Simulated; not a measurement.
## AlSiCN (P3m1, No. 156, 4 atoms in the cell; start mp-1227998)

The numbers are results of PBE0 form with 10 % exact exchange (plane waves, PAW), not measurements.

Run with plane-wave cutoff 460 eV, 9×9×6 k mesh (along the axes of the cell as run), Fermi–Dirac smearing 0.01 eV, scalar-relativistic PAW data made under PBE.

Cell (relaxed with PBEsol):

AlCNSi has the trigonal space group P3m1 (No. 156), Pearson symbol hP4. Lattice parameters: a = 3.0941 Å, b = 3.0941 Å, c = 5.0268 Å, α = 90.00°, β = 90.00°, γ = 120.00°. Al on 1b has 3 N at 1.902 Å and 1 C at 2.004 Å (tetrahedral). Si on 1c has 1 N at 1.811 Å and 3 C at 1.872 Å (tetrahedral). C on 1b sees 3 Si at 1.872 Å and 1 Al at 2.004 Å (tetrahedral). N on 1c sees 1 Si at 1.811 Å and 3 Al at 1.902 Å (tetrahedral). (Neighbours: up to the widest gap in distance over summed covalent radii, below 1.35, at either atom; cation-cation and far metal-metal contacts left out.)

- band gap = 4.11 eV (on the SCF k mesh)

Note: cell and atoms aren't relaxed at this level (pressure 1.3 GPa).

Static lattice: no zero-point or thermal effects.

A start named mp-… is a Materials Project structure, which need not be a measured phase.

The program is a code for electronic structure.
